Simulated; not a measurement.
Base system: TaC in the rock salt structure (space group Fm-3m, No. 225; a = 4.4623 Å). Axes: x, y, z lie along the cube axes.

Method: r2SCAN, PAW, cutoff 500 eV, spin-orbit coupling left out.

For the base:

| Property | Value |
|---|---|
| Shortest interatomic distance | 2.231 Å |

The change: the cell is compressed by 0.74 % along x with no lateral relaxation, atoms relaxed at fixed cell.

Q: What happens to the energy relative to the base?

A: The energy rises by 1.4 meV/atom.

Q: What does the calculation give for the shortest interatomic distance after the change?

A: The shortest interatomic distance drops by 0.0165 Å to 2.215 Å.

Without a gap, meshes like the base's 18×18×18 leave anisotropic stresses uncertain by several tenths of a GPa, and small strain energies with them. The cells carry an imposed strain or load. Whether these cells are dynamically stable was not tested. The final runs are not spin-polarised. An odd electron count without spin: TaC.
